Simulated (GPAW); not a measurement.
## Several settings converged on the (001) slab of SnS2 (cut from a parent of space group no. 164; 3 atoms in the cell)

```
SnS2
1.0
    3.63175     0.00000     0.00000
   -1.81587     3.14519     0.00000
    0.00000     0.00000    16.93521
Sn S
1 2
Direct
  0.00000   0.00000   0.50000
  0.33333   0.66667   0.58666
  0.66667   0.33333   0.41334
```

Base method: PBE, GPAW PAW datasets PBE (gpaw-data 1.0.1) (plane waves; GPAW).

Base settings: mode = pw; ecut = 550 eV; xc = PBE; kpts = 4 4 1; mesh shift (steps) = 0 0 0; occupations.name = fermi-dirac; occupations.width = 0.05 eV; nbands = -9; convergence.density = 1e-05 e/electron; convergence.energy = 1e-05 eV/electron.

The count of work is k-points × plane waves × bands × iterations; it is no time. 

**The vacuum**

In this ladder: nbands = -6; convergence.bands = -4.

The mesh stays at the base's, so the ladder's end is converged at best in this setting alone.

Only quantities that move along the ladder and can be compared are tabulated.

| vacuum between outermost atoms (Å) | free energy less the last step's (meV/atom) | largest difference of a force vector from the last step's (eV/Å) | gap on the mesh (eV) | count of work / last |
|---|---|---|---|---|
| 3.0 | -22.94 | 0.061 | 1.784 | 0.16 |
| 4.0 | 0.75 | 0.011 | 1.743 | 0.19 |
| 5.0 | 3.83 | 0.006 | 1.718 | 0.24 |
| 6.0 | 2.03 | 0.005 | 1.712 | 0.26 |
| 7.0 | 0.73 | 0.002 | 1.711 | 0.35 |
| 8.0 | 0.20 | 0.001 | 1.711 | 0.35 |
| 10.0 | 0.01 | 0.000 | 1.711 | 0.36 |
| 12.0 | -0.01 | 0.001 | 1.711 | 0.51 |
| 14.0 | 0.00 | 0.001 | 1.711 | 0.56 |
| 17.0 | -0.01 | 0.000 | 1.711 | 0.68 |
| 20.0 | 0.00 | 0.000 | 1.711 | 0.78 |
| 25.0 | 0.00 | 0.002 | 1.711 | 0.98 |
| 30.0 | 0.00 | 0.000 | 1.711 | 1.0 |

Smallest vacuum between outermost atoms (Å) that holds the forces within 0.01 eV/Å of the last step, with all finer ones: 5.0, at 0.24 of the last step's count of work; the step before is off by 0.011 eV/Å.

Smallest vacuum between outermost atoms (Å) that holds the gap on the mesh within 0.01 eV of the last step, with all finer ones: 5.0, at 0.24 of the last step's count of work; the step before is off by 0.031 eV.

Smallest vacuum between outermost atoms (Å) that holds the free energy within 5 meV/atom of the last step, with all finer ones: 4.0, at 0.19 of the last step's count of work; the step before is off by 23 meV/atom.

**The k-point mesh**

Moved along: nbands, convergence.bands.

Only quantities that move along the ladder and can be compared are tabulated.

| kpts | free energy less the last step's (meV/atom) | largest difference of a force vector from the last step's (eV/Å) | count of work / last |
|---|---|---|---|
| 2 2 1 | 577.30 | 0.288 | 0.063 |
| 3 3 1 | 112.55 | 0.138 | 0.083 |
| 4 4 1 | 26.21 | 0.038 | 0.11 |
| 5 5 1 | 7.09 | 0.016 | 0.13 |
| 6 6 1 | 2.16 | 0.005 | 0.18 |
| 7 7 1 | 0.68 | 0.006 | 0.19 |
| 8 8 1 | 0.23 | 0.001 | 0.23 |
| 9 9 1 | 0.08 | 0.000 | 0.27 |
| 10 10 1 | 0.02 | 0.000 | 0.32 |
| 12 12 1 | 0.01 | 0.000 | 0.43 |
| 14 14 1 | 0.00 | 0.000 | 0.59 |
| 17 17 1 | 0.00 | 0.000 | 0.75 |
| 20 20 1 | 0.00 | 0.000 | 1.0 |

Coarsest kpts that holds the free energy within 0.5 meV/atom of the last step, with all finer ones: 8 8 1, at 0.23 of the last step's count of work; the step before is off by 0.68 meV/atom.

Coarsest kpts that holds the forces within 0.02 eV/Å of the last step, with all finer ones: 5 5 1, at 0.13 of the last step's count of work; the step before is off by 0.038 eV/Å.

**The plane-wave cutoff**

Moved along: nbands, convergence.bands.

The mesh stays at the base's, so the ladder's end is converged at best in this setting alone.

Only quantities that move along the ladder and can be compared are tabulated.

| ecut | free energy less the last step's (meV/atom) | largest difference of a force vector from the last step's (eV/Å) | count of work / last |
|---|---|---|---|
| 275 eV | 267.68 | 0.014 | 0.11 |
| 330 eV | 159.22 | 0.004 | 0.18 |
| 385 eV | 71.52 | 0.003 | 0.19 |
| 470 eV | 16.08 | 0.004 | 0.27 |
| 550 eV | 5.90 | 0.001 | 0.36 |
| 660 eV | 3.17 | 0.000 | 0.47 |
| 825 eV | 1.11 | 0.002 | 0.58 |
| 1100 eV | 0.00 | 0.000 | 1.0 |

Coarsest ecut that holds the free energy within 5 meV/atom of the last step, with all finer ones: 660 eV; the step before is off by 5.9 meV/atom.

Coarsest ecut that holds the forces within 0.005 eV/Å of the last step, with all finer ones: 330 eV, at 0.18 of the last step's count of work; the step before is off by 0.014 eV/Å.

On the base run: the starting cell has typed, rounded lattice constants, without a prior relaxation at this level. The slab is cut from that crystal, and its faces are unrelaxed. Its lattice was rescaled by up to half a per cent. The slab is a single S–Sn–S layer, cut between layers without breaking covalent bonds. Spin polarisation is off, which suits this closed-shell, gapped layer.
